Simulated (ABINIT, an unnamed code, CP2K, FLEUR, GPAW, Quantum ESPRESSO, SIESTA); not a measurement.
# Code comparison for SiOs (P2_13, 8 atoms in the cell)

Self-consistent single point.

```yaml
crystal:
  lattice:
    - [4.76599, 0.00000, 0.00000]
    - [0.00000, 4.76599, 0.00000]
    - [0.00000, 0.00000, 4.76599]
  atoms:
    - { symbol: Si, position: [0.16476, 0.33524, 0.66476] }
    - { symbol: Si, position: [0.33524, 0.66476, 0.16476] }
    - { symbol: Si, position: [0.66476, 0.16476, 0.33524] }
    - { symbol: Si, position: [0.83524, 0.83524, 0.83524] }
    - { symbol: Os, position: [0.87717, 0.62283, 0.37717] }
    - { symbol: Os, position: [0.62283, 0.37717, 0.87717] }
    - { symbol: Os, position: [0.37717, 0.87717, 0.62283] }
    - { symbol: Os, position: [0.12283, 0.12283, 0.12283] }
```

Shared settings, as the unnamed code writes them: kpoints.mp_grid.grid = 6 6 6; scf.occupations.method = fixed. Potentials and cutoffs stand in the table.

| code | model | pressure (GPa) | largest force (eV/Å) | gap on the mesh (eV) | cutoff |
|---|---|---|---|---|---|
| SIESTA | GGA PBEsol, numerical atomic orbitals TZP, PseudoDojo PBEsol standard norm-conserving potentials (rewritten from UPF to PSML) | -2.35 | 0.203 | 0.527 | grid 350 Ry |
| GPAW | PBEsol, GPAW PAW datasets PBEsol (made by gpaw-setup) | -2.45 | 0.163 | 0.524 | 600 eV |
| CP2K | PBEsol, GPW, DZVP-MOLOPT-SR-GTH basis, GTH-PBE potentials (GTH_POTENTIALS) | -2.00 | 0.101 | 0.575 | grid 500 Ry |
| Quantum ESPRESSO | PBEsol, SSSP 1.1.2 efficiency (PBE) pseudopotentials | -2.02 | 0.130 | 0.536 | 50 Ry |
| ABINIT | PBEsol, PAW (JTH v2.0 PBE PAW, files made for PBE) | -2.13 | 0.124 | 0.534 | 20 Ha |
| unnamed code | PBEsol, PAW files made with PBE | -2.49 | 0.113 | 0.536 | 420 eV |
| FLEUR | PBEsol, all-electron FLAPW (FLEUR), scalar-relativistic valence | – | 0.138 | 0.531 | Kmax 4 1/bohr |

Size of the force on each atom (eV/Å): Sizes of forces hide their directions.

| code | Si1 | Si2 | Si3 | Si4 | Os5 | Os6 | Os7 | Os8 |
|---|---|---|---|---|---|---|---|---|
| SIESTA | 0.016 | 0.016 | 0.016 | 0.016 | 0.203 | 0.203 | 0.203 | 0.203 |
| GPAW | 0.067 | 0.067 | 0.067 | 0.067 | 0.163 | 0.163 | 0.163 | 0.163 |
| CP2K | 0.050 | 0.050 | 0.050 | 0.050 | 0.101 | 0.101 | 0.101 | 0.101 |
| Quantum ESPRESSO | 0.084 | 0.084 | 0.084 | 0.084 | 0.130 | 0.130 | 0.130 | 0.130 |
| ABINIT | 0.069 | 0.069 | 0.069 | 0.069 | 0.124 | 0.124 | 0.124 | 0.124 |
| unnamed code | 0.069 | 0.069 | 0.069 | 0.069 | 0.113 | 0.113 | 0.113 | 0.113 |
| FLEUR | 0.079 | 0.079 | 0.079 | 0.079 | 0.138 | 0.138 | 0.138 | 0.138 |

A dash marks a value that a program does not give, or that is left out as unsure.

Gaps are read on the mesh.

On the unnamed code's run: spin-orbit coupling is off.

The spread over the programs that give each value: pressure within 0.49 GPa; largest force within 0.102 eV/Å; gap on the mesh within 0.051 eV.

SIESTA and CP2K use small atom-centred bases, whose incompleteness enters pressures, forces and empty levels differently from a plane-wave cutoff. FLEUR treats all electrons, but the usual bases taken here (sphere radii, linearisation, local orbitals, empty states) were not tested for convergence, so the values are no reference for the others. The unnamed code's pressure is given at a fixed set of plane waves, as the other plane-wave codes print theirs; with its correction for the finite basis it is -2.42 GPa.

The starting cell comes from a database of computed structures (which also holds hypothetical and non-ambient phases and stackings), without a prior relaxation at this level.

Keys are those of the unnamed code.
